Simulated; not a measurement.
**The (113) surface of silicon, 1 pair of surface atoms bonded, OH on every dangling bond (bottom of the slab: built like the top, H on every dangling bond, free)**

The numbers are results of PBE (plane waves to 420 eV, PAW), not measurements.

Slab: 48 atoms, 17.3 Å thick at the start with caps and adatoms; k 4x5x1, smearing 0.025 eV, dipole-corrected; 4 atoms held, the rest relaxed; no symmetry held; no spin, no spin-orbit, no U. It is one candidate, not shown to be the stable structure of the face.

| Property | Result |
|---|---|
| gap of the slab on its k-mesh | 0.99 eV |
| highest filled level below the top vacuum level | 5.41 eV |
| energy released by relaxation | 2.05 eV |
| cost | about 110 core-minutes (a rough figure) |
